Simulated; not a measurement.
AlN under load (space group P6_3mc), the program with PBE with spin-orbit coupling, rigid bands. Condition of this run: hydrostatic pressure of 27 GPa (compression positive) (the target of the relaxation). The cell is kept in the wurtzite structure, although the stable phase of AlN at this pressure is rock salt. Band gap 5.08 eV, N_c = 2.42e19 cm⁻³ and N_v = 5.51e19 cm⁻³ at 300 K, conductivity masses along x (a = (3.01, 0.00, 0.00) Å; b = (-1.51, 2.61, 0.00) Å; c = (0.00, 0.00, 4.77) Å) of 0.535 mₑ (electrons) and 3.55 mₑ (holes). Take k_BT = 0.02585 eV.

**Question.** Find the intrinsic carrier density and the intrinsic Fermi level.

**Answer.** n_i = √(N_c N_v) exp(−E_g/2k_BT) = 3.65e19 × exp(−98.25) = 7.8e-24 cm⁻³. The level lies (k_BT/2) ln(N_v/N_c) = 11 meV from mid-gap (positive towards the conduction band). Each 0.1 eV added to the gap lowers n_i by a factor of 6.9.

**Question.** What thermal injection velocity √(2k_BT/πm) limits a ballistic channel along the direction named?

**Answer.** 7.36e6 cm/s for electrons and 2.86e6 cm/s for holes, a ratio of √(m_h/m_e) = 2.58, for dilute carriers.

**Question.** A film of it is 5 nm thick, with its normal along the direction named. Estimate the confinement energies in an infinite well.

**Answer.** ħ²π²/(2m t²) = 0.376 eV·nm²/(m/mₑ × t²) gives 28.1 meV for electrons and 4.24 meV for holes, so the gap would widen to about 5.11 eV. Finite barriers and nonparabolic bands lower this, and with several valleys or bands the heaviest mass along the normal sets the lowest level, not this average.

Rigid bands with the computed gap; masses take one relaxation time for all states. Geometry: cell and atoms relaxed with PBEsol.
